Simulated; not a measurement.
# Several settings converged on a (111) slab of La (cut from a parent of space group no. 225; 4 atoms in the cell)

```
La
1.0
    3.77499     0.00000     0.00000
    1.88749     3.26924     0.00000
    0.00000     0.00000    23.24682
La
4
Cartesian
  0.00000   0.00000   6.99999
  1.88749   1.08974  10.08231
  3.77499   2.17949  13.16451
  0.00000   0.00000  16.24683
```

Base method: LDA (PW92), default PAW files made with PBE (plane waves).

Base settings: basis.ecutwfc = 30.9 Ry; kpoints.mp_grid.grid = 9 9 1; hamiltonian.xc = lda; hamiltonian.pseudopotentials = {kind: paw} (the program's default PAW files); scf.occupations.method = fermi_dirac; scf.occupations.width = 0.0073 Ry.

The count of work is k-points × plane waves × bands × iterations; it is no time. 

**The vacuum**

The mesh stays at the base's, so the ladder's end is converged at best in this setting alone.

Only quantities that move along the ladder and can be compared are tabulated.

| vacuum between outermost atoms (Å) | free energy less the last step's (meV/atom) | largest difference of a force vector from the last step's (eV/Å) | count of work / last |
|---|---|---|---|
| 3.0 | -287.73 | 0.279 | 0.28 |
| 4.0 | -241.25 | 0.471 | 0.30 |
| 5.0 | -123.68 | 0.408 | 0.36 |
| 6.0 | -49.19 | 0.191 | 0.39 |
| 7.0 | -16.68 | 0.065 | 0.46 |
| 8.0 | -5.07 | 0.018 | 0.49 |
| 10.0 | -0.44 | 0.002 | 0.49 |
| 12.0 | -0.04 | 0.001 | 0.54 |
| 14.0 | 0.00 | 0.000 | 0.60 |
| 17.0 | 0.00 | 0.000 | 0.74 |
| 20.0 | 0.00 | 0.000 | 0.74 |
| 25.0 | 0.00 | 0.001 | 0.88 |
| 30.0 | 0.00 | 0.000 | 1.0 |

Smallest vacuum between outermost atoms (Å) that holds the free energy within 0.5 meV/atom of the last step, with all finer ones: 10.0; the step before is off by 5.1 meV/atom.

Smallest vacuum between outermost atoms (Å) that holds the forces within 0.02 eV/Å of the last step, with all finer ones: 8.0; the step before is off by 0.065 eV/Å.

**The plane-wave cutoff**

The mesh stays at the base's, so the ladder's end is converged at best in this setting alone.

Only quantities that move along the ladder and can be compared are tabulated.

| basis.ecutwfc | free energy less the last step's (meV/atom) | largest difference of a force vector from the last step's (eV/Å) | count of work / last |
|---|---|---|---|
| 15.4 Ry | 774.62 | 0.046 | 0.13 |
| 18.4 Ry | 251.88 | 0.003 | 0.16 |
| 21.7 Ry | 52.78 | 0.001 | 0.21 |
| 26.1 Ry | 3.51 | 0.001 | 0.30 |
| 30.9 Ry | 0.30 | 0.000 | 0.36 |
| 37.1 Ry | 0.17 | 0.001 | 0.51 |
| 46.3 Ry | 0.09 | 0.000 | 0.73 |
| 61.7 Ry | 0.00 | 0.000 | 1.0 |

Coarsest basis.ecutwfc that holds the free energy within 5 meV/atom of the last step, with all finer ones: 26.1 Ry, at 0.30 of the last step's count of work; the step before is off by 53 meV/atom.

Coarsest basis.ecutwfc that holds the forces within 0.005 eV/Å of the last step, with all finer ones: 18.4 Ry, at 0.16 of the last step's count of work; the step before is off by 0.046 eV/Å.

On the base run: the starting cell comes from a database of computed structures (which also holds hypothetical and non-ambient phases and stackings), without a prior relaxation at this level. The slab is cut from that crystal, and its faces are unrelaxed. Its lattice was rescaled by up to half a per cent.

Keys are those of the program.
